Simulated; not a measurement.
**Effect of O interstitial (started 2.17 Å from the nearest host atom), symmetric start on La2O3**

Start from a 10-atom supercell of La₂O₃ (space group P-3m1, No. 164; a = 3.906 Å, c = 6.039 Å) at its relaxed geometry.

Now apply this change: a neutral O interstitial (started 2.17 Å from the nearest host atom), symmetric start, atoms relaxed at fixed cell.

The values are results of PBEsol, no SOC, earlier PAW set, not measurements. Γ-centred 7×7×7 mesh, Fermi–Dirac width 0.01 eV.

```csv
quantity,base,changed,shift
final site of the added atom,–,6 La at 2.70–2.74 Å (octahedral); host O atoms lie nearer than these La,–
```

Final structure:

```yaml
crystal:
  lattice:
    - [5.85968, -3.38309, 0.00000]
    - [-1.95323, 3.38309, -6.03942]
    - [-1.95323, 3.38309, 6.03942]
  atoms:
    - { symbol: La, position: [0.34066, 0.38640, 0.62876] }
    - { symbol: La, position: [0.34414, 0.88192, 0.13325] }
    - { symbol: La, position: [0.67450, 0.12876, 0.88640] }
    - { symbol: La, position: [0.67104, 0.63325, 0.38192] }
    - { symbol: O, position: [0.01382, 0.00319, 0.01202] }
    - { symbol: O, position: [0.00140, 0.51202, 0.50319] }
    - { symbol: O, position: [0.35010, 0.18416, 0.83095] }
    - { symbol: O, position: [0.32713, 0.67924, 0.33591] }
    - { symbol: O, position: [0.66501, 0.33095, 0.68416] }
    - { symbol: O, position: [0.68802, 0.83591, 0.17924] }
    - { symbol: O, position: [0.00752, 0.25752, 0.75752] }
```

La₂O₃ itself is non-magnetic; the moment comes with the added O, and its spin state is the one reached from the starting moments. The cell is small, so the values are those of an ordered compound at a high defect concentration; dilute-limit values will differ. The defect cell started with C2 symmetry and relaxed to the higher C2/m, so the added O may sit on a saddle. The defect cell is spin-polarised and ends with 2.0 μB.
